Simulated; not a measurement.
A self-consistent single point of Ni3Si (P4mm, 4 atoms in the cell) with the unnamed code.

Level of theory: PBE, norm-conserving files (source: dft) (plane waves; the unnamed code).

```
Ni3Si
1.0
    3.52755     0.00000     0.00000
    0.00000     3.52755     0.00000
    0.00000     0.00000     3.52755
Si Ni
1 3
Direct
  0.00000   0.00000   0.01417
  0.00000   0.50000   0.50000
  0.50000   0.00000   0.50000
  0.50000   0.50000   0.00000
```

Reference input (self-consistent single point, DFT, PBE, plane waves, default PAW files): basis.ecutwfc = 420 eV; kpoints.mp_grid.grid = 9 9 9; hamiltonian.xc = pbe; hamiltonian.pseudopotentials = {kind: paw} (the program's default PAW files); scf.occupations.method = gaussian; scf.occupations.width = 0.1 eV. This run's input differs from it in these lines:

Unnamed-code input:
```diff
@@ -11,3 +11,3 @@
 basis:
-  ecutwfc: 420.0 eV
+  ecutwfc: 1190.0 eV
 kpoints:
@@ -18,3 +18,4 @@
   pseudopotentials:
-    kind: paw
+    kind: nc
+    source: dft
 scf:
```

The program printed (abridged):

```
SCF iter   1: F=—  HF=-14025.924156 eV  |F-HF|=—  |Δ(HF+E_count)|=         —  Δρ=8.83e-2  dr2=3.21e0  ethr=3.10e-3  ⟨swp⟩=5.2  Hψ=9173  notcnv=0
all-band conjugate gradients solve this SCF's bands
preconditioner: auto → Kerker (q_TF=auto, 2.858 Å⁻¹)
SCF iter   2: F=—  HF=-14025.484501 eV  |F-HF|=—  |Δ(HF+E_count)|=   4.40e-1  Δρ=5.88e-2  dr2=6.43e-1  ethr=3.10e-3  ⟨swp⟩=2.7  Hψ=4413  notcnv=0  defer=100
   [... lines left out ...]
SCF iter   7: F=—  HF=-14025.263295 eV  |F-HF|=—  |Δ(HF+E_count)|=   1.41e-5  Δρ=3.53e-4  dr2=2.87e-5  ethr=2.21e-7  ⟨swp⟩=2.1  Hψ=4607  notcnv=0  defer=94
SCF iter   8: F=—  HF=-14025.263297 eV  |F-HF|=—  |Δ(HF+E_count)|=   1.74e-6  Δρ=1.37e-4  dr2=6.53e-6  ethr=4.96e-8  ⟨swp⟩=2.2  Hψ=3674  notcnv=0  defer=94
SCF iter   9: F=—  HF=-14025.263296 eV  |F-HF|=—  |Δ(HF+E_count)|=   7.03e-7  Δρ=2.15e-5  dr2=2.25e-7  ethr=1.13e-8  ⟨swp⟩=1.5  Hψ=2706  notcnv=0  defer=94
SCF iter  10: F=-14025.263296 eV  HF=-14025.263296 eV  |F-HF|=1.00e-8  |Δ(HF+E_count)|=   6.48e-8  Δρ=8.09e-6  dr2=1.55e-8  ethr=1.72e-10  ⟨swp⟩=9.3  Hψ=11245  notcnv=0
SCF 1 converged in 10 iterations: F = -14025.263296 eV  dr2 = 1.55e-8
Free energy (F): -14025.263296 eV
Internal energy: -14025.252815 eV  (E = F + TS)
E sigma→0 (E₀):  -14025.258055 eV
Entropy (-TS):   -0.010481 eV (-2.620 meV/atom)
Fermi energy:    17.189985 eV
--- Forces (eV/Å), atoms counted from 1 ---
  atom   1  Si    -0.00000000     0.00000000    -0.23218876
  atom   2  Ni     0.00000000     0.00000000     0.12519786
  atom   3  Ni    -0.00000000     0.00000000     0.12519786
  atom   4  Ni    -0.00000000     0.00000000    -0.01822171
--- Stress (GPa, compression-positive) ---
       -3.771501       0.000000      -0.000000
        0.000000      -3.771501       0.000000
       -0.000000       0.000000      -3.718466
  P = ⅓ Tr σ = -3.7538 GPa (-37.538 kbar)
  The stress holds the Pulay correction. Without it, at fixed plane waves, as pw.x and ABINIT print it: P = -13.2194 GPa
```

The run converged in 10 iterations. Against the reference run the pressure goes from -3.58 to -3.75 GPa and the largest force hardly changes (0.229 to 0.232 eV/Å).

The starting cell has typed, rounded lattice constants, without a prior relaxation at this level. Its lattice was rescaled by up to half a per cent. One atom was moved a little off its site on purpose. Spin polarisation is off. The unnamed code's pressure includes its estimate of the finite-basis (Pulay) stress. Without the estimate this run gives -13.22 GPa. The cutoff lies below the one recommended for these files.

Cost on one core of a shared machine: roughly 40 s.
